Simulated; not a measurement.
# Energy of HgTe (space group No. 187) less that of zinc-blende HgTe, by level of theory

The phase with space group No. 187 is a hypothetical cell of the tungsten carbide (WC) type. No measured value is used here.

| level (code) | value (meV/atom) |
|---|---|
| PBE | 277 |
| PBEsol | 219 |
| PBE-D3(BJ) | (withheld) |
| r²SCAN | 301 |

Question: What belongs in the gaps?

Answer: 
- PBE-D3(BJ), value (meV/atom): 182

Density-functional levels without +SOC have no spin–orbit coupling. Each level is taken at its own relaxed cell. The program's density-functional and Hartree–Fock values are scalar-relativistic unless marked +SOC, with PAW data made under PBE.
